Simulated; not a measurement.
An ideal cubic perovskite cell is held by its symmetry; such compounds can tilt or shift off centre at room temperature. The starting structures come from a database of crystals and need not be the phases stable at ambient conditions.

By PBEsol, the system below comes out a metal.

Input:

```yaml
crystal:
  lattice:
    - [4.06423, 0.00000, 0.00000]
    - [0.00000, 5.74769, 0.00000]
    - [0.00000, 2.87384, 2.87384]
  atoms:
    - { symbol: Ba, position: [0.00000, 0.00000, 0.00000] }
    - { symbol: Os, position: [0.50000, 0.50000, 0.00000] }
    - { symbol: O, position: [0.50000, 0.00000, 0.50000] }
    - { symbol: O, position: [0.50000, 0.50000, 0.50000] }
    - { symbol: O, position: [0.00000, 0.50000, 0.00000] }
```

Space group of this cell: Pm-3m, cubic perovskite. The cell is taken as given; by PBEsol its mean pressure is -10.3 GPa.

Signs of the converged moments (0: under 0.4 μB), in the order of the atoms: 0 0 0 0 0.

The current flows along the normal of the first two printed cell vectors, the (110) plane of the conventional cell. No spin-orbit coupling; the value is a mean over 0.1 eV about the Fermi level. The run is spin-polarised; the ferromagnetic order is imposed and was not compared with others.

Estimate the ballistic conductance per area that the program with PBEsol returns for this system.

0.77 × 10¹⁵ S/m² for both spins, 0.31 from spin up and 0.46 from spin down (polarisation -21 %).
